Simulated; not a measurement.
Start of a relaxation of blue-P on blue-P on blue-P (facing atoms over hollows or bridges; blue-P a predicted or substrate-bound sheet, here free):

```
CELL_PARAMETERS angstrom
      3.25388     0.00000     0.00000
     -1.62694     2.81794     0.00000
      0.00000     0.00000    28.42000
ATOMIC_POSITIONS crystal
  P  0.33333 0.66667 0.31668
  P  0.66667 0.33333 0.36031
  P  0.00000 0.00000 0.47818
  P  0.66667 0.33333 0.52182
  P  0.33333 0.66667 0.63969
  P  0.66667 0.33333 0.68332
```

All values below come from PBE+D3(BJ) (plane waves to 420 eV, PAW). No spin–orbit coupling. Its k-point mesh 12×12×1, Fermi–Dirac width 0.01 eV. A dipole correction is on.

Held fixed: the whole cell; free forces relaxed under 0.012 eV/Å.

Question: What does it relax into, and how much energy is released?

Answer: The energy falls by 0.020 eV, and the end has space group P3m1, which the start had and the run cannot lower; the largest move of an atom within the cell is 0.326 Å (P2).

```
CELL_PARAMETERS angstrom
      3.25388     0.00000     0.00000
     -1.62694     2.81794     0.00000
      0.00000     0.00000    28.42000
ATOMIC_POSITIONS crystal
  P  0.33333 0.66667 0.32806
  P  0.66667 0.33333 0.37179
  P  0.00000 0.00000 0.47772
  P  0.66667 0.33333 0.52141
  P  0.33333 0.66667 0.62860
  P  0.66667 0.33333 0.67241
```
